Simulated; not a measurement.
Here is the system:

```yaml
crystal:
  lattice:
    - [0.00000, 3.17810, 3.17810]
    - [3.17810, 0.00000, 3.17810]
    - [3.17810, 3.17810, 0.00000]
  atoms:
    - { symbol: In, position: [0.00000, 0.00000, 0.00000] }
    - { symbol: Sb, position: [0.25000, 0.25000, 0.25000] }
```

Level of theory: PBE with spin-orbit coupling, rigid bands (plane waves, PAW). Condition of this run: hydrostatic pressure of 3.9 GPa (compression positive) (the target of the relaxation). Cell: cell and atoms relaxed with PBEsol, then loaded as said.

Q: Is this a good metal at this level?

A: No. No gap is resolved, and few carriers conduct, as in a semimetal or a zero-gap semiconductor. N(E_F) = 0.00117 states/eV a cell at 300 K and the Drude plasma energy along the best axis is 0.126 eV, tens of times under that of a typical simple or noble metal. The missing gap is PBE's error: real zinc-blende InSb is a semiconductor with a small gap. The zinc-blende structure was kept here; real InSb turns into a denser, metallic phase under such pressure.
